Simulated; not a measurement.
The reference is ZnSe in the zinc blende structure (space group F-43m, No. 216; a = 5.7330 Å).

(Cell as relaxed with PBE.)

Levels (PAW): PBE (420 eV, spin-orbit coupling left out); r2SCAN (500 eV, no SOC).

Each level relaxes its own structure.

```json
[
 {"base": "volume per atom", "PBE": "23.55 Å³", "r2SCAN": "22.73 Å³"},
 {"base": "lattice parameter a", "PBE": "5.733 Å", "r2SCAN": "5.665 Å"},
 {"base": "band gap", "PBE": "1.15 eV", "r2SCAN": "1.87 eV"}
]
```

One thing is altered: electrons added to each cell (0.471 with PBE, 0.455 in r2SCAN's smaller cell), a density of 1.0×10^22 cm⁻³, with a uniform compensating background at fixed cell and a 300 K Fermi–Dirac width.

```json
[
 {"quantity": "gap between the host's bands", "PBE": "1.00 eV", "r2SCAN": "1.71 eV"},
 {"quantity": "shift of the gap caused by the change", "PBE": "-0.15 eV", "r2SCAN": "-0.16 eV"},
 {"quantity": "Fermi level relative to the doped band's edge (positive inside the band; to 0.05 eV)", "PBE": "+2.20 eV", "r2SCAN": "+2.00 eV"},
 {"quantity": "gap character", "PBE": "direct at Γ", "r2SCAN": "direct at Γ"}
]
```

PBE's gap between the host's bands lies 0.71 eV below r2SCAN's; PBE's Fermi level from band edge lies 0.20 eV above r2SCAN's; the two agree on the shift of the gap caused by the change and gap character. Neither level is exact; r2SCAN is the comparison here, not a measurement.

Carriers are added with a uniform compensating background; total energy and stress of such cells depend on the potential's zero and are not compared. Each relaxation kept the symmetry of its starting cell; stability was not tested.
